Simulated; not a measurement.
# Formation energies nitrides: r2SCAN from PBE

Each is the energy of the compound less that of its elements in their usual solids (graphite, black P, α-B, solid Br, I and Hg) or diatomic gases, per atom. Values in eV/atom. Rows that turn metallic or change their spin order or moment between the two levels are left out.

All numbers come from an electronic-structure code, plane waves with PAW, the program's default PAW set, cutoff 420 eV, 500 eV for r2SCAN. The structures are at rest with PBE; other levels are single points on them. Neutral cells; Fermi-Dirac smearing of at most 0.10 eV in the solids, energies taken to zero width. The lattices are those relaxed with PBE, so at other levels the solids can be strained, which adds to the spread. A dispersion term (D3(BJ), or D4 for r2SCAN) was computed beside these levels and is taken off wherever the name lacks it. No zero-point or thermal terms. Spin-orbit coupling is left out. No Hubbard U is applied. † marks rows with a model cell or a structure that isn't matched here to a measured phase.
- A relaxation starts from a structure prepared with the learned potential CHGNet (row 4).
- A relaxation runs on a coarser mesh than the energies (row 4).

| system | spin state with PBE | PBE | r2SCAN |
|---|---|---|---|
| 1. La2WN4 (I4/mmm) † | solids without spin | -1.11 | -1.34 |
| 2. Ti2BiN (P6₃/mmc) † | solids without spin | -0.89 | -0.99 |
| 3. TaN (rock salt) | solids without spin | -0.83 | -0.96 |
| 4. Sc11Ga25N36 (P1) † | solids without spin | -0.77 | -0.99 |
| 5. Ti2ZnN (P6₃/mmc) † | solids without spin | -1.03 | -1.15 |
| 6. Rb3N (P6₃/mmc) † | solids without spin | 0.72 | … |
| 7. W3N (A15 (Cr3Si type)) † | solids without spin | 1.29 | 1.37 |
| 8. Nb2SiN (P6₃/mmc) † | solids without spin | -0.71 | -0.76 |

Question: Fit a straight line of the r2SCAN value against the PBE value to the complete rows and predict the withheld entry.

Answer: With x = the PBE value and y = the r2SCAN value, the seven complete rows give Σx = -4.05, Σy = -4.82, Σx² = 6.5351, Σxy = 7.4190. The slope is b = (nΣxy − ΣxΣy)/(nΣx² − (Σx)²) = 1.105 and the intercept a = (Σy − bΣx)/n = -0.049 eV/atom. The fitted rows themselves scatter about the line by 0.05 eV/atom (root mean square; median size 0.04), most for row 4 (-0.09). For row 6, x = 0.72 gives y = -0.049 + (1.105) × (0.72) = 0.75 eV/atom. The run itself gives 0.66 eV/atom, so the line misses by 0.09 eV/atom.
